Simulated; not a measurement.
Input and output of a self-consistent single point for body-centred cubic Bi (a high-pressure phase) with every second atom taken out (1 atom in the cell) (unnamed code).

Computed with LDA (PW92), default PAW files made with PBE (plane waves; the unnamed code).

The change in words: 2 x 1 x 1 supercell, one Bi atom taken out, nothing relaxed; kpoints.mp_grid.grid: 12 12 12 → 6 12 12. Reference geometry:
```
Bi
1.0
   -1.98737     1.98737     1.98737
    1.98737    -1.98737     1.98737
    1.98737     1.98737    -1.98737
Bi
1
Cartesian
  0.00000   0.00000   0.00000
```

Reference input (self-consistent single point, DFT, LDA (PW92), plane waves, default PAW files made with PBE): basis.ecutwfc = 420 eV; kpoints.mp_grid.grid = 12 12 12; hamiltonian.xc = lda; hamiltonian.pseudopotentials = {kind: paw} (the program's default PAW files); scf.occupations.method = gaussian; scf.occupations.width = 0.1 eV. This run's input differs from it in these lines:

Unnamed-code input:
```diff
@@ -2,3 +2,3 @@
   lattice:
-    - [-1.98737400, 1.98737400, 1.98737400]
+    - [-3.97474800, 3.97474800, 3.97474800]
     - [1.98737400, -1.98737400, 1.98737400]
@@ -6,3 +6,3 @@
   atoms:
-    - { symbol: Bi, position: [0.00000000, 0.00000000, 0.00000000] }
+    - { symbol: Bi, position: [0.50000000, 0.00000000, 0.00000000] }
 basis:
@@ -10,3 +10,3 @@
 kpoints:
-  mp_grid: { grid: [12, 12, 12] }
+  mp_grid: { grid: [6, 12, 12] }
 hamiltonian:
```

Log, with long lists cut:

```
SCF iter   1: F=—  HF=-12084.828896 eV  |F-HF|=—  |Δ(HF+E_count)|=         —  Δρ=2.32e-3  dr2=7.03e-3  ethr=1.77e-3  ⟨swp⟩=5.9  Hψ=11505  notcnv=0
all-band conjugate gradients solve this SCF's bands
preconditioner: auto → LDOS
SCF iter   2: F=—  HF=-12084.827372 eV  |F-HF|=—  |Δ(HF+E_count)|=   1.52e-3  Δρ=9.67e-4  dr2=6.77e-4  ethr=4.69e-5  ⟨swp⟩=2.3  Hψ=3558  notcnv=0
SCF iter   3: F=—  HF=-12084.827368 eV  |F-HF|=—  |Δ(HF+E_count)|=   3.97e-6  Δρ=4.79e-4  dr2=2.53e-4  ethr=4.52e-6  ⟨swp⟩=2.1  Hψ=2844  notcnv=0
SCF iter   4: F=—  HF=-12084.827284 eV  |F-HF|=—  |Δ(HF+E_count)|=   8.33e-5  Δρ=1.27e-4  dr2=7.49e-6  ethr=1.69e-6  ⟨swp⟩=2.0  Hψ=2944  notcnv=0
SCF iter   5: F=—  HF=-12084.827282 eV  |F-HF|=—  |Δ(HF+E_count)|=   2.34e-6  Δρ=3.02e-5  dr2=7.55e-7  ethr=4.99e-8  ⟨swp⟩=2.0  Hψ=2844  notcnv=0
SCF iter   6: F=-12084.827282 eV  HF=-12084.827282 eV  |F-HF|=2.44e-8  |Δ(HF+E_count)|=   2.43e-7  Δρ=7.03e-6  dr2=4.13e-8  ethr=6.67e-10  ⟨swp⟩=7.8  Hψ=9807  notcnv=0
SCF 1 converged in 6 iterations: F = -12084.827282 eV  dr2 = 4.13e-8
Free energy (F): -12084.827282 eV
Internal energy: -12084.818947 eV  (E = F + TS)
E sigma→0 (E₀):  -12084.823114 eV
Entropy (-TS):   -0.008335 eV (-8.335 meV/atom)
Fermi energy:    3.080245 eV
--- Forces (eV/Å), atoms counted from 1 ---
  atom   1  Bi     0.00000000     0.00000000    -0.00000000
--- Stress (GPa, compression-positive) ---
       -6.924433      -0.000000       0.000000
       -0.000000      -4.308349       3.440940
        0.000000       3.440940      -4.308349
  P = ⅓ Tr σ = -5.1804 GPa (-51.804 kbar)
  The stress holds the Pulay correction. Without it, at fixed plane waves, as pw.x and ABINIT print it: P = -5.1925 GPa
```

The run converged in 6 iterations. Against the reference run the free energy rises by 919 meV/atom. Since half of all atoms are gone, this compares a half-empty lattice with the full one and is not the formation energy of an isolated vacancy.

The starting cell comes from a database of computed structures (which also holds hypothetical and non-ambient phases and stackings), without a prior relaxation at this level. Its lattice was rescaled by up to half a per cent. Spin-orbit coupling is off.
